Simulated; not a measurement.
Base system: CdSe in the zinc blende structure (space group F-43m, No. 216; a = 6.1964 Å).

Method: DFT with PBE, PAW potentials and a 420 eV plane-wave cutoff, no SOC, earlier PAW set.

One change was made to it. Results:

The lattice parameter a falls by 0.019 Å to 6.177 Å; the band gap goes from 0.49 eV to zero.

What was done to the base?
(A) Cd → Ge
(B) Cd → Bi
(C) Se → Ge

C, Se → Ge. For comparison, the lattice parameter a in the other runs: Cd → Bi gives 6.797 Å; Cd → Ge gives 6.347 Å.

No phonon test of stability was made. As relaxed here, CdGe, BiSe and GeSe are hypothetical phases, not in the database extracts checked. The final runs are not spin-polarised. An odd electron count without spin: BiSe. A zero or small gap of GeSe can be the functional's error rather than a property of the material.
